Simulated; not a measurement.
A periodic model of molten Ge₂₄Te₂₄: The frame is taken from the liquid, at a set temperature of 1150 K (mean kinetic temperature of the stretch 1068 K), run with the CHGNet potential and a short-range wall. The volume is set by the preparation, not predicted. It is a model cell: composition and starting density were chosen by hand, and all elements were melted together. Levels lie close to the Fermi energy in this frame, and no moments were tried. The stretch lasted under a few ps.

```
CELL_PARAMETERS angstrom
     11.22896     0.00000     0.00000
      0.00000    11.22896     0.00000
      0.00000     0.00000    11.22896
ATOMIC_POSITIONS crystal
  Ge 0.48069 0.82333 0.30435
  Ge 0.31282 0.19490 0.09629
  Ge 0.83866 0.07445 0.93616
  Ge 0.79669 0.90312 0.55737
  Ge 0.46031 0.68571 0.08285
  Ge 0.38015 0.12865 0.82807
  Ge 0.01640 0.35760 0.46658
  Ge 0.01539 0.56117 0.69440
  Ge 0.97301 0.50066 0.98055
  Ge 0.89765 0.73703 0.98392
  Ge 0.23368 0.68740 0.60667
  Ge 0.55174 0.04221 0.96949
  Ge 0.74703 0.31774 0.55420
  Ge 0.20988 0.97848 0.61836
  Ge 0.82841 0.76041 0.20861
  Ge 0.71854 0.10080 0.65455
  Ge 0.38709 0.77190 0.72760
  Ge 0.04735 0.81757 0.50142
  Ge 0.98006 0.99515 0.62227
  Ge 0.43778 0.34668 0.44176
  Ge 0.82702 0.09961 0.36052
  Ge 0.30674 0.58270 0.17782
  Ge 0.43967 0.50520 0.95883
  Ge 0.04495 0.34009 0.11661
  Te 0.59592 0.20995 0.36028
  Te 0.80416 0.55297 0.60399
  Te 0.66519 0.59158 0.18508
  Te 0.81597 0.33412 0.91494
  Te 0.92955 0.23615 0.66441
  Te 0.47177 0.90504 0.53157
  Te 0.17148 0.18808 0.89721
  Te 0.98852 0.96713 0.08176
  Te 0.19554 0.55627 0.87057
  Te 0.09861 0.05581 0.37780
  Te 0.29974 0.18195 0.59882
  Te 0.40468 0.49232 0.63665
  Te 0.21083 0.36256 0.29537
  Te 0.05419 0.79501 0.79914
  Te 0.85312 0.35227 0.26208
  Te 0.72221 0.90530 0.80962
  Te 0.02493 0.62884 0.25434
  Te 0.34120 0.91520 0.92793
  Te 0.67193 0.95759 0.18578
  Te 0.59447 0.68545 0.42705
  Te 0.24904 0.78124 0.29004
  Te 0.60594 0.30526 0.74510
  Te 0.51134 0.33070 0.06248
  Te 0.56301 0.62638 0.78236
```

The numbers are results of PBE-D3(BJ), scalar-relativistic without spin-orbit coupling, PAW (unnamed code default set, large-core Te) (plane waves to 420 eV), not measurements. Sampling: one k-point at (1/4, 1/4, 1/4); Fermi-Dirac width 0.1 eV; no spin polarisation. One k-point is coarse where levels lie close to the Fermi energy, as here: forces can move by some tenths of an eV/Å on a denser mesh.

### Question
What static pressure (without the ions' kinetic part) does the frame have on this sampling and cutoff?

### Answer
1.94 GPa

### Question
List the forces that the calculation returns.

### Answer

```tsv
atom	Fx	Fy	Fz
Ge1	-0.31	1.33	-1.48
Ge2	0.10	-0.36	0.42
Ge3	-0.01	0.31	0.54
Ge4	-0.85	-0.79	-0.91
Ge5	1.72	1.49	-0.42
Ge6	0.77	0.58	-0.70
Ge7	-0.01	0.40	-0.66
Ge8	0.61	0.21	-0.29
Ge9	0.35	1.09	-0.03
Ge10	-0.18	0.23	-0.13
Ge11	-0.83	-0.87	-1.04
Ge12	0.13	0.17	0.25
Ge13	-0.77	1.12	-1.20
Ge14	-0.51	-1.26	-0.21
Ge15	0.02	0.49	0.01
Ge16	-0.30	-0.43	-0.02
Ge17	0.38	1.30	0.53
Ge18	0.19	-0.72	-1.17
Ge19	0.80	0.92	0.92
Ge20	-0.83	0.16	0.07
Ge21	0.35	-0.01	-0.04
Ge22	-1.48	-0.93	0.73
Ge23	-1.19	1.20	-1.56
Ge24	-0.26	-0.75	-0.19
Te25	-0.13	-0.60	-0.47
Te26	-0.35	0.22	-0.65
Te27	-0.21	-0.71	-0.27
Te28	-0.21	0.14	0.58
Te29	1.48	-0.29	1.07
Te30	-0.01	0.36	1.12
Te31	-0.97	0.87	0.50
Te32	0.51	-0.11	-0.01
Te33	0.81	-0.38	1.19
Te34	-0.41	-0.35	0.34
Te35	0.58	1.71	-0.14
Te36	-0.50	-0.34	-0.26
Te37	0.78	-0.06	0.14
Te38	-0.32	-0.04	-0.09
Te39	0.24	-0.57	0.50
Te40	-0.41	-0.87	-0.11
Te41	0.00	-0.21	0.33
Te42	0.17	-1.15	0.06
Te43	-0.26	0.44	0.28
Te44	1.12	-1.18	0.70
Te45	-0.83	0.08	-0.05
Te46	-0.78	-0.02	0.31
Te47	0.66	-1.71	1.03
Te48	1.17	-0.11	0.46
```
(forces in eV/Å)
